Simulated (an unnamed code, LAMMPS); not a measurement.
Crystalline Si, 1000 atoms, one frame of classical dynamics at 100 K, cell scaled from the potential's lattice parameter to the PBE one and held. Cell 27.35 × 27.35 × 27.35 Å, Si1000, 1000 atoms. Prepared with modified Tersoff potential of Kumagai et al. (Si.tersoff.mod) run with LAMMPS: 30 ps at 100 K at fixed volume, last frame. 

Basis: localised support functions (accuracy medium) on a full density matrix. k-points: zone centre alone; occupations: Fermi-Dirac, 0.010 eV; spin polarisation not allowed. No spin-orbit coupling.

Q: Predict the energy, gap and bonding from PBE, support functions at accuracy medium on the grid of 420 eV (unnamed code).

A: 
energy of this one frame (with the electrons' smearing term) over the static perfect crystal, per atom: 8 meV/atom
Kohn-Sham gap of the cell on its k-mesh: 0.58 eV
coordination (neighbours within 2.811 Å): 100.0 % 4-fold
Si-Si bonds, mean ± spread: 2.369 ± 0.026 Å
bond angles, mean ± spread: 109.5° ± 1.4°
pressure (static part): 0.07 GPa
